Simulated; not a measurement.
Cost and result by functional for the adsorption energy of F on the 1x1 (100) surface of monoclinic ZrO2 (cut with top plane 2 O), one in a 1x1 cell, started at the site 'top O', in the program (plane waves, PAW). Single points on the PBE structure, on one kind of machine; costs are rough ratios of the slab run's core time (references not counted) to the cheapest single point. r2SCAN's cost holds its higher cutoff (500 against 420 eV). Differences are taken against r2SCAN for comparison alone: no measured value is at hand, so the table doesn't rank accuracy. The points keep PBE's geometry, so the relaxation of a polaron and the settling of charge on one site are left out.

Host crystal: monoclinic ZrO2, with a band gap (PBE, scalar-relativistic without spin-orbit coupling).

Model: 25-atom slab, 9.4 Å thick at the start under the adsorbate (thin: gaps and levels are the slab's own), 4x4x1 mesh, Fermi-Dirac 0.01 eV, dipole correction, 12 atoms held, the rest relaxed; no symmetry held; spin-polarised, ending with about 1.0 μB a cell, a value that depends on the mesh; orders that need a larger cell were not tried, no spin-orbit, no U, no dispersion correction. The slab shows no gap over 0.04 eV on its mesh. At the end it is bonded to Zr. In PBE it is, or lies within 0.03 eV of, the lowest of the starts that converged. These notes are the PBE run's. r2SCAN: The program's check for a lower electronic state was not made. Adsorption energies are against ½ F2(g). A negative adsorption energy means that the adsorbate is more stable on the surface than in its reference.

```json
[
 {"functional": "RPBE", "relative cost": "1", "adsorption energy (eV)": "-1.54", "less r2SCAN (eV)": "0.22"},
 {"functional": "r2SCAN", "relative cost": "2", "adsorption energy (eV)": "-1.76", "less r2SCAN (eV)": "0.00"},
 {"functional": "PBE (the relaxed run's value)", "relative cost": "–", "adsorption energy (eV)": "-1.62", "less r2SCAN (eV)": "0.15"}
]
```

The values span 0.22 eV, while the single points' costs differ by a factor of roughly 2. Differences are of unrounded values.

The program is a code for electronic structure.
